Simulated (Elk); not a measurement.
Band structure of CuAu (P1, 2 atoms in the cell).

```
CELL_PARAMETERS angstrom
      2.85070     0.00000     0.00000
      0.00000     2.85070     0.00000
      0.00000     0.00000     3.58161
ATOMIC_POSITIONS crystal
  Cu 0.49451 0.49531 0.50347
  Au 0.00549 0.00469 0.99653
```

Level of theory: PBE, all-electron FP-LAPW, Elk's shipped species files, LAPW+lo basis run with Elk.

Settings: xctype = 20; rgkmax = 7.5; stype = 3; swidth = 0.00367493 Ha; ngridk = 9 9 7; gmaxvr = 16 1/bohr; nxoapwlo = 1; rmtscf = 0.9.

The starting cell comes from a database of computed structures (which also holds hypothetical and non-ambient phases and stackings), without a prior relaxation at this level. Its atoms were displaced at random from the sites of space group no. 123. Spin-orbit coupling is off. Spin polarisation is off. Values depend on the basis (sphere radii, cutoffs, local orbitals), which need not be converged.

Levels in eV from the Fermi level, bands 21 to 28:
| point | 21 | 22 | 23 | 24 | 25 | 26 | 27 | 28 |
|---|---|---|---|---|---|---|---|---|
| Γ | -2.12 | -1.70 | -1.49 | -1.48 | 2.65 | 8.75 | 9.42 | 9.42 |
| X | -2.98 | -2.47 | -2.26 | -1.02 | -0.41 | 9.86 | 9.95 | 11.63 |
| M | -1.71 | -1.34 | -1.34 | 0.34 | 0.35 | 4.73 | 6.49 | 10.32 |
| Z | -2.89 | -2.39 | -2.38 | -2.27 | -2.03 | 13.92 | 14.28 | 14.28 |
| R | -1.77 | -1.55 | -1.51 | -1.10 | -1.08 | 2.60 | 4.42 | 15.54 |
| A | -2.13 | -1.83 | -1.68 | 5.04 | 5.46 | 5.48 | 5.83 | 6.63 |

Bands cross the Fermi level along this path, so the cell is metallic at this level.
